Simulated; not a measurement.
The reference is CrI3 in the BiI3 type structure (space group R-3, No. 148; a = 6.892 Å, c = 19.898 Å (hexagonal axes); ferromagnetic; layered, stacked along the Cartesian z axis).

Computed with r2SCAN+rVV10 (PAW; 500 eV plane waves; no SOC).

Base values:

- Band gap: 1.32 eV

One thing is altered: the layers are restacked (one layer a cell, next layer not shifted, start P-3; a/√3 is a third of the long diagonal of a hexagonal layer's cell, and shifts in brackets are in units of the in-plane vectors) and relaxed.

Starting cell:

```xyz
8
Lattice="0.0000 0.0000 -6.6325 -3.4460 -5.9687 0.0000 -3.4460 5.9687 0.0000" Properties=species:S:1:pos:R:3 pbc="T T T"
I     -2.2420     3.8671     0.0000
I     -5.6741     2.0936     0.0000
I     -2.4221     0.0080    -6.6325
Cr    -3.4460    -1.9896    -5.0769
Cr    -3.4460     1.9896    -5.0615
I     -1.2180    -2.0936    -3.5059
I     -4.4700    -0.0080    -3.5059
I     -4.6501    -3.8671    -3.5059
```

Question: Estimate the effect on the layer repeat distance, energy relative to the base and band gap.

Answer: The layer repeat distance is 6.77 Å; the energy rises by 7 meV/atom; the band gap falls by 0.10 eV, from 1.32 eV to 1.22 eV.

Other magnetic orders, which the real material may have, were not ruled out. Spin-orbit coupling, missing from the scalar runs, can matter with I. No phonon test of stability was made.
